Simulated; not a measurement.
Start from ZnSiP2 in the chalcopyrite structure (space group I-42d, No. 122).

```xyz
8
Lattice="-2.6765 2.6765 5.2226 2.6765 -2.6765 5.2226 2.6765 2.6765 -5.2226" Properties=species:S:1:pos:R:3 pbc="T T T"
Zn     0.0000     0.0000     0.0000
Zn     0.0000     2.6765     2.6113
Si     0.0000     0.0000     5.2226
Si     2.6765     0.0000     2.6113
P      1.2604     1.3383     6.5282
P      1.3383    -1.2604     3.9169
P      1.4162     1.3383     1.3056
P      1.3383     3.9369    -1.3056
```

Cartesian axes are those of the cell as printed.

The values are results of PBEsol/PAW, spin-orbit coupling left out, not measurements.

Before the change:

The hole mass is 0.16 mₑ along c, 0.37 mₑ across (at Γ), the band gap comes out as 1.16 eV and the electron mass is 1.4 mₑ along c, 0.25 mₑ across (at Γ).

The change: uniaxial strain ε_xx = +1.50 %, all other strain components held at zero; the atoms relax in the strained cell.

**Question.** What does the calculation give for the stress after the change?

**Answer.** The stress (xx, yy, zz, yz, xz, xy; compression positive) is (-2.12, -0.91, -0.97, 0.00, 0.00, 0.00) GPa.

**Question.** Predict the new hole mass.

**Answer.** The hole mass changes from 0.16 mₑ along c, 0.37 mₑ across (at Γ) to 0.16 mₑ along z, 0.37 mₑ across (at Γ).

**Question.** What happens to the band gap?

**Answer.** The band gap drops by 0.02 eV, from 1.16 eV to 1.14 eV.

**Question.** What happens to the electron mass?

**Answer.** The electron mass goes from 1.4 mₑ along c, 0.25 mₑ across (at Γ) to 1.4 mₑ along z, 0.25 mₑ across (at Γ).

**Question.** What happens to the energy relative to the base?

**Answer.** The energy goes up by 1.9 meV/atom.

Masses are band curvatures over ±0.01 Å⁻¹ around the edge. Semilocal Kohn–Sham gaps tend to fall short of experiment. No phonon test of stability was made.
